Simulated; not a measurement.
## By hand: formation energy of the neutral Si_i + 2 V_C in C (diamond, Fd-3m)

Consider the formation energy of the neutral Si_i + 2 V_C in C (diamond, Fd-3m). Reaction: Si (diamond) + 214 C (diamond) → cell A.

A: a supercell of 216 sites of C (diamond, Fd-3m) with two adjacent empty C sites, each with 3 C neighbours left; Si midway between them (6 C at 1.99 Å), the split-vacancy form of the silicon–vacancy centre; the closest two of these centres are 0.8 Å apart, the farthest 1.5 Å; spin state with PBE: net moment 1.9 μB a cell.

Setting: static, neutral cells (PAW) whose structures rest at the PBE level. The program runs with its default PAW set. Other levels take these structures. The lattices are those relaxed with PBE, so at other levels the solids can be strained, which adds to the spread. Larger cells are relaxed from a start prepared with the learned potential CHGNet, on a coarser mesh till forces fall under 0.03 eV/Å, which some starts already meet. A dispersion term (D3(BJ), or D4 for r2SCAN) was computed beside these levels and is taken off wherever the name lacks it. The PAW files were made for PBE and serve at the other functionals too. Space groups of crystals are read within 0.01 Å. Spin states are those reached from the starting moments, not proven ground states. Mesh and cell size may move defect energies by 0.1 eV or more. A has a net moment of 1.6 μB with LDA and 1.9 μB with PBE. The isolated neutral centre is a triplet (2 μB); the fractional moments come from partly filled levels in this finite, smeared cell, not from another spin state.

Total energies of the cells in eV, at zero smearing width. They compare only within one column; the weights balance every element.

| cell | atoms | weight | PBE | LDA |
|---|---|---|---|---|
| A: C:Si_i + 2 V_C | 215 | +1 | -54303.05619 | -52601.71933 |
| Si (diamond) | 2 | −1/2 | -1271.61962 | -1217.27963 |
| C (diamond) | 216 | −107/108 | -54174.49245 | -52484.46479 |

PBE: (-54303.05619) − 1/2 × (-1271.61962) − 107/108 × (-54174.49245) = 5.630 eV.

LDA: (-52601.71933) − 1/2 × (-1217.27963) − 107/108 × (-52484.46479) = 5.418 eV.
